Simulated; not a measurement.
Unnamed-code run on a (101) slab of TiPt3 (cut from a parent of space group no. 221; 16 atoms in the cell): self-consistent single point.

Computed with PBE, PAW files (plane waves; the unnamed code).

```xyz
16
Lattice="3.8657 0.0000 0.0000 0.0000 5.4669 0.0000 0.0000 0.0000 25.7127" Properties=species:S:1:pos:R:3 pbc="T T T"
Ti     0.0000     3.4168     9.3875
Ti     0.0000     0.6834    12.1626
Ti     0.0000     3.4168    14.9376
Ti     0.0000     0.6834    17.7127
Pt     1.9328     4.7835     8.0000
Pt     1.9328     2.0501     8.0000
Pt     0.0000     0.6834     9.3875
Pt     1.9328     2.0501    10.7750
Pt     1.9328     4.7835    10.7750
Pt     0.0000     3.4168    12.1626
Pt     1.9328     4.7835    13.5501
Pt     1.9328     2.0501    13.5501
Pt     0.0000     0.6834    14.9376
Pt     1.9328     2.0501    16.3252
Pt     1.9328     4.7835    16.3252
Pt     0.0000     3.4168    17.7127
```

Reference input (self-consistent single point, DFT, PBE, plane waves, PAW files): basis.ecutwfc = 30.9 Ry; kpoints.mp_grid.grid = 7 5 1; hamiltonian.xc = pbe; hamiltonian.pseudopotentials = {kind: paw} (the program's default PAW files); scf.occupations.method = gaussian; scf.occupations.width = 0.01 Ry. This run's input differs from it in these lines:

Unnamed-code input:
```diff
@@ -30,3 +30,3 @@
 scf:
-  occupations: { method: gaussian, width: 0.01 Ry }
+  occupations: { method: gaussian, width: 0.0588 Ry }
 output:
```

The program printed (abridged):

```
SCF iter   1: F=—  HF=-160313.928494 eV  |F-HF|=—  |Δ(HF+E_count)|=         —  Δρ=8.81e-2  dr2=7.84e1  ethr=3.10e-3  ⟨swp⟩=6.7  Hψ=8499  notcnv=0
all-band conjugate gradients solve this SCF's bands
preconditioner: auto → LDOS
SCF iter   2: F=—  HF=-160311.895968 eV  |F-HF|=—  |Δ(HF+E_count)|=    2.03e0  Δρ=6.62e-2  dr2=2.85e1  ethr=3.10e-3  ⟨swp⟩=3.0  Hψ=4991  notcnv=0  defer=94
   [... lines left out ...]
SCF iter   8: F=—  HF=-160304.257256 eV  |F-HF|=—  |Δ(HF+E_count)|=   5.82e-5  Δρ=5.10e-5  dr2=2.95e-5  ethr=7.46e-8  ⟨swp⟩=2.3  Hψ=3150  notcnv=0  defer=7
SCF iter   9: F=—  HF=-160304.256276 eV  |F-HF|=—  |Δ(HF+E_count)|=   9.81e-4  Δρ=2.05e-5  dr2=5.72e-6  ethr=1.12e-8  ⟨swp⟩=2.2  Hψ=3099  notcnv=0  defer=7
SCF iter  10: F=—  HF=-160304.256277 eV  |F-HF|=—  |Δ(HF+E_count)|=   9.33e-7  Δρ=9.34e-6  dr2=1.07e-6  ethr=2.17e-9  ⟨swp⟩=2.0  Hψ=3059  notcnv=0  defer=7
SCF iter  11: F=-160304.256277 eV  HF=-160304.256277 eV  |F-HF|=3.29e-8  |Δ(HF+E_count)|=   2.99e-7  Δρ=3.07e-6  dr2=7.72e-8  ethr=3.79e-11  ⟨swp⟩=14.6  Hψ=11669  notcnv=0
SCF 1 converged in 11 iterations: F = -160304.256277 eV  dr2 = 7.72e-8
Free energy (F): -160304.256277 eV
Internal energy: -160300.025370 eV  (E = F + TS)
E sigma→0 (E₀):  -160302.140824 eV
Entropy (-TS):   -4.230907 eV (-264.432 meV/atom)
Fermi energy:    7.146328 eV
--- Forces (eV/Å), atoms counted from 1 ---
  atom   1  Ti    -0.00000000     0.00000000    -1.41317274
  atom   2  Ti    -0.00000000     0.00000000    -0.26612757
  atom   3  Ti     0.00000000     0.00000000     0.60348685
  atom   4  Ti    -0.00000000     0.00000000    -0.67205670
  atom   5  Pt     0.00000000    -0.77615776     0.16644166
  atom   6  Pt     0.00000000     0.77615776     0.16644166
  atom   7  Pt    -0.00000000     0.00000000    -0.24960329
  atom   8  Pt     0.00000000    -0.13288666     0.10670147
   [... lines left out ...]
  atom  16  Pt    -0.00000000     0.00000000    -0.57977497
--- Stress (GPa, compression-positive) ---
        2.818822      -0.000000       0.000000
       -0.000000       2.975572      -0.000000
        0.000000      -0.000000       2.098076
  P = ⅓ Tr σ = 2.6308 GPa (26.308 kbar)
  The stress holds the Pulay correction. Without it, at fixed plane waves, as pw.x and ABINIT print it: P = 2.5950 GPa
```

The run converged in 11 iterations. Against the reference run the free energy falls by 127 meV/atom and the largest force goes from 1.366 to 1.413 eV/Å.

The starting cell comes from a database of computed structures (which also holds hypothetical and non-ambient phases and stackings), without a prior relaxation at this level. The slab is cut from that crystal, and its faces are unrelaxed. Its lattice was rescaled in the plane by a random factor within 2.5 % of one. Spin-orbit coupling is off. Spin polarisation is off. The two faces of this cut differ, and no dipole correction was used. Forces in this geometry exceed 1 eV/Å.

Cost on one core of a shared machine: roughly 90 s.
